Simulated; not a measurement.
## Response to strain in PbSe

The reference is PbSe in the rock salt structure (space group Fm-3m, No. 225; a = 6.218 Å). Axes: x, y, z lie along the cube axes.

Strains are applied to the cell and any free atomic positions relax; under biaxial strain the out-of-plane vector relaxes too.

Calculations: DFT with PBE, PAW potentials and a 420 eV plane-wave cutoff, without spin-orbit coupling.

```csv
"biaxial strain, plane normal [001], relaxed out of plane (%)",band gap (eV)
-3,0.22
-2.5,0.27
-2,?
-1.5,0.34
-1,0.38
-0.5,0.41
0,0.43
```

Question: Fit E_g = E₀ + Dε (ε in %) to the rows shown and predict the withheld row.

Answer: Least squares on the printed values gives E₀ = 0.44 eV, D = 70.7 meV per % of strain (largest residual 0.01 eV); this predicts 0.30 eV, and the run gives 0.31 eV, in agreement.

With Pb present, leaving out spin-orbit coupling can change the band edges. Whether these cells are dynamically stable was not tested. The zero or small gap of PbSe under biaxial strain −3.00 %, plane normal [001], relaxed out of plane and PbSe under biaxial strain −2.50 %, plane normal [001], relaxed out of plane can change with the level of theory.
